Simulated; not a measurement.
# rutile SnO2 (0 0 1) on zinc-blende CdTe (0 0 1) (film strained to the substrate, started from cuts of the bulks and a machine-learned relaxation; metallic at this level, with no gap by band count; slabs Cd4Te4 and Sn8O16, both on their formulas)

A periodic stack without vacuum, rutile SnO2 (0 0 1) on zinc-blende CdTe (0 0 1) (film strained to the substrate, started from cuts of the bulks and a machine-learned relaxation; metallic at this level, with no gap by band count; slabs Cd4Te4 and Sn8O16, both on their formulas): substrate slab Cd4Te4, film Sn8O16, surface cells [[1, 0], [1, 1]] and [[0, 1], [-1, 0]], film strained by -3.0 and -3.0 %, outermost planes Te/Cd and OSn/OSn as cut, which need not be the usual terminations.

The start was prepared with a machine-learned potential, and the result is one local minimum, with the in-plane cell held and forces under 0.04 eV/Å; the film can end far from its bulk form.

Methods: PBE (plane waves to 420 eV, PAW); HSE06 (plane waves to 420 eV, PAW). Geometries and values that name no level are of the first. Spin–orbit coupling is left out. Its k-point mesh 5×5×1, Fermi–Dirac width 0.05 eV. HSE06 ran on meshes of its own (5×5×5, 4×4×5); its edges and gaps are taken over the mesh and over extra points off it, mostly where PBE has its edges.

The interface area comes out as 21.9 Å² and the period is 27.45 Å. The heights between the nearest atoms of the two slabs at the two interfaces is 1.82 and 2.23 Å and the Cd–O contacts across the interfaces within 1.22 times the sum of covalent radii is 2, mean 2.23 Å. The Sn–Te contacts across the interfaces within 1.22 times the sum of covalent radii is 1, mean 2.94 Å and the PBE gap of the stack on the mesh, by band count comes out as none or nearly none, so that the stack is metallic at this level. The two interfaces comes out as unlike, so that offsets are their mean. The Fermi level over the substrate's valence edge (PBE) comes out as +0.40 eV. The valence offset, film less substrate (PBE, at the middle of a substrate layer that carries a field) is -0.45 eV and the conduction offset (PBE, at the middle of a substrate layer that carries a field) comes out as -0.09 eV. The valence offset, film less substrate (HSE06 edges on the PBE line-up, at the middle of a substrate layer that carries a field) is -1.31 eV. The conduction offset (HSE06 edges on the PBE line-up, at the middle of a substrate layer that carries a field) is -0.06 eV and the spin-polarised check at this geometry comes out as keeps a moment, energy -0.01 eV. The slope of the mean potential energy in the substrate comes out as -8.4 MV/cm × e and the levels of the stack inside the substrate's PBE gap at the listed points (of the film's bands or of the interfaces) is 5.

```
CELL_PARAMETERS angstrom
      4.68135     0.00014    -0.05005
     -0.00028     4.68091    -0.03969
     -0.70791     0.93026    27.45195
ATOMIC_POSITIONS crystal
  Cd 0.28658 0.89759 0.22407
  Cd 0.74663 0.44193 0.10241
  Cd 0.33211 0.86346 0.46713
  Cd 0.80949 0.38275 0.34471
  Te 0.26583 0.40682 0.16546
  Te 0.77803 0.94558 0.04546
  Te 0.32318 0.37279 0.40770
  Te 0.79877 0.89124 0.28628
  Sn 0.35565 0.84709 0.59657
  Sn 0.84420 0.35505 0.54175
  O  0.65505 0.53415 0.59901
  O  0.13725 0.67217 0.53328
  O  0.54689 0.04103 0.53340
  O  0.05765 0.15962 0.59906
  Sn 0.38193 0.82950 0.71856
  Sn 0.86935 0.33783 0.66095
  O  0.68553 0.51934 0.71947
  O  0.17149 0.64976 0.65719
  O  0.56584 0.02677 0.65716
  O  0.07762 0.13835 0.71950
  Sn 0.40543 0.80946 0.83863
  Sn 0.89460 0.31928 0.78172
  O  0.71513 0.50471 0.84065
  O  0.19843 0.62878 0.77820
  O  0.58930 0.01154 0.77835
  O  0.10479 0.12200 0.84085
  Sn 0.44761 0.80473 0.95619
  Sn 0.92382 0.30483 0.90495
  O  0.72151 0.48061 0.96261
  O  0.22512 0.61166 0.89920
  O  0.62021 0.99881 0.89735
  O  0.13350 0.08525 0.96432
```
